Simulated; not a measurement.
Start from BeS in the zinc blende structure (space group F-43m, No. 216; a = 4.838 Å).

Modification: full substitution Be → Ca, then cell and atoms are relaxed.

Levels (PAW): PBEsol (420 eV, no spin-orbit coupling); HSE06+SOC (420 eV, spin-orbit coupling included).

The geometry is relaxed with PBEsol.

| Property | Value |
|---|---|
| PBEsol band gap | 3.59 eV |

**Question.** Predict the band gap from HSE06+SOC.

**Answer.** The band gap grows by 1.146 eV, from 3.59 eV to 4.73 eV.

Single points use the geometry relaxed with PBEsol. The hybrid gap comes from the SCF mesh plus the semilocal run's edge points and a few special points and is an upper bound. The spin-orbit shifts are approximate. Stability against distortions was not tested. As relaxed here, CaS is a hypothetical phase, not in the database extracts checked.
